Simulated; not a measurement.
# Response to strain in BeTe

Start from BeTe in the zinc blende structure (space group F-43m, No. 216).

```
BeTe
1.0
    0.00000     2.83176     2.83176
    2.83176     0.00000     2.83176
    2.83176     2.83176     0.00000
Be Te
1 1
Cartesian
  0.00000   0.00000   0.00000
  1.41588   1.41588   1.41588
```

Cartesian axes are those of the cell as printed.

Strains are applied to the cell and any free atomic positions relax.

All numbers come from PBE, without spin-orbit coupling.

Notes on the quantities. energy relative to the base: free energy F.

```json
[
 {"case": "base", "smallest direct gap": "3.64 eV", "shortest interatomic distance": "2.452 Å", "energy relative to the base": "0 meV/atom", "band gap": "2.03 eV"},
 {"case": "tensor shear ε_xy = +2.00 %", "smallest direct gap": "3.21 eV", "shortest interatomic distance": "2.435 Å", "energy relative to the base": "+5.6 meV/atom", "band gap": "1.78 eV"},
 {"case": "tensor shear ε_xy = +0.86 %", "smallest direct gap": "3.47 eV", "shortest interatomic distance": "2.445 Å", "energy relative to the base": "+1.0 meV/atom", "band gap": "1.94 eV"},
 {"case": "tensor shear ε_xy = +0.57 %", "smallest direct gap": "3.54 eV", "shortest interatomic distance": "2.447 Å", "energy relative to the base": "+0.5 meV/atom", "band gap": "1.98 eV"},
 {"case": "tensor shear ε_xy = +0.29 %", "smallest direct gap": "3.59 eV", "shortest interatomic distance": "2.450 Å", "energy relative to the base": "+0.1 meV/atom", "band gap": "2.00 eV"},
 {"case": "tensor shear ε_xy = +1.71 %", "smallest direct gap": "3.28 eV", "shortest interatomic distance": "2.437 Å", "energy relative to the base": "+4.1 meV/atom", "band gap": "1.83 eV"},
 {"case": "tensor shear ε_xy = +1.14 %", "smallest direct gap": "3.41 eV", "shortest interatomic distance": "2.442 Å", "energy relative to the base": "+1.8 meV/atom", "band gap": "1.91 eV"},
 {"case": "tensor shear ε_xy = +1.43 %", "smallest direct gap": "3.34 eV", "shortest interatomic distance": "2.440 Å", "energy relative to the base": "+2.9 meV/atom", "band gap": "1.87 eV"}
]
```

With Te present, leaving out spin-orbit coupling can change the band edges. No phonon test of stability was made.
